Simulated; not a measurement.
A structure of Zr(N,C) alloy cell Zr8CN7 (rock salt start) off equilibrium:

```
CELL_PARAMETERS angstrom
      0.00000     4.62488     4.62488
      4.62488     0.00000     4.62488
      4.62488     4.62488     0.00000
ATOMIC_POSITIONS crystal
  Zr 0.99871 0.00129 0.99871
  Zr 0.99871 0.00129 0.50129
  Zr 0.00000 0.50000 0.00000
  Zr 0.99871 0.49871 0.50129
  Zr 0.50129 0.00129 0.99871
  Zr 0.50000 0.00000 0.50000
  Zr 0.50129 0.49871 0.99871
  Zr 0.50129 0.49871 0.50129
  N  0.25000 0.25000 0.25000
  N  0.25000 0.25000 0.75000
  N  0.25000 0.75000 0.25000
  N  0.25000 0.75000 0.75000
  N  0.75000 0.25000 0.25000
  C  0.75000 0.25000 0.75000
  N  0.75000 0.75000 0.25000
  N  0.75000 0.75000 0.75000
```

These are PBE (plane waves to 420 eV, PAW) values and carry that method's errors. No spin–orbit coupling. Its k-point mesh 5×5×5, Fermi–Dirac width 0.05 eV.

What forces act on the atoms (eV/Å, in the order given), and what is the pressure?


```csv
atom,Fx,Fy,Fz
Zr1,0.000,-0.155,0.000
Zr2,0.155,0.000,0.000
Zr3,0.000,0.000,0.000
Zr4,0.000,0.000,-0.155
Zr5,0.000,0.000,0.155
Zr6,0.000,0.000,0.000
Zr7,-0.155,0.000,0.000
Zr8,0.000,0.155,0.000
N9,0.000,0.000,0.000
N10,0.000,0.000,0.000
N11,0.000,0.000,0.000
N12,0.000,0.000,0.000
N13,0.000,0.000,0.000
C14,0.000,0.000,0.000
N15,0.000,0.000,0.000
N16,0.000,0.000,0.000
```

Pressure: -2.43 GPa.
